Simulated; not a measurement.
**BaTiO3: point defects**

Start from a 15-atom supercell of BaTiO3 in the cubic perovskite structure (space group Pm-3m, No. 221) at its relaxed geometry.

```
CELL_PARAMETERS angstrom
      3.97019    -3.97019    -3.97019
      0.00000     3.97019    -3.97019
      3.97019     0.00000     3.97019
ATOMIC_POSITIONS crystal
  Ba 0.00000 0.00000 0.00000
  Ba 0.66667 0.66667 0.33333
  Ba 0.33333 0.33333 0.66667
  Ti 0.83333 0.33333 0.66667
  Ti 0.50000 0.00000 0.00000
  Ti 0.16667 0.66667 0.33333
  O  0.66667 0.16667 0.33333
  O  0.33333 0.83333 0.66667
  O  0.00000 0.50000 0.00000
  O  0.00000 0.50000 0.50000
  O  0.66667 0.16667 0.83333
  O  0.33333 0.83333 0.16667
  O  0.00000 0.00000 0.50000
  O  0.66667 0.66667 0.83333
  O  0.33333 0.33333 0.16667
```

One neutral defect a cell, atoms relaxed at fixed cell.

Level of theory: Kohn–Sham DFT with the PBEsol functional, run with PAW and 420 eV plane waves, no SOC, earlier PAW set.

| case | largest displacement of a host atom from its site in the perfect cell | pressure |
|---|---|---|
| perfect supercell | – | 0.0 GPa |
| Ti on a O site (antisite), symmetric start | 0.22 Å | 11.9 GPa |
| Ti vacancy, symmetric start | 0.14 Å | 6.5 GPa |
| Ba vacancy | 0.12 Å | -2.9 GPa |
| Ti interstitial (started 1.72 Å from the nearest host atom) | 0.46 Å | 14.5 GPa |
| O on a Ba site (antisite), symmetric start | 0.08 Å | -4.5 GPa |

The magnetic state is the one reached from the starting moments; the real material's order can differ, and small cells can't hold many antiferromagnetic ones. In so small a cell the defect repeats every few ångströms: this is an ordered compound, not a dilute defect. The mesh was chosen for an insulator and is coarse for the gapless case. Defects with a symmetric start kept the site's symmetry and may sit on a saddle; the others started slightly shaken. No Hubbard U is applied, and correlation can decide whether such a compound is a metal. Spin-polarised in the final run: Ti on a O site (antisite), Ti vacancy, Ba vacancy, Ti interstitial (started 1.72 Å from the nearest host atom) and O on a Ba site (antisite); the other runs are not. Many cubic perovskites are stable only at high temperature; tilts and polar distortions were not tested. This is not the structure that BaTiO3 has at room temperature and ambient pressure.
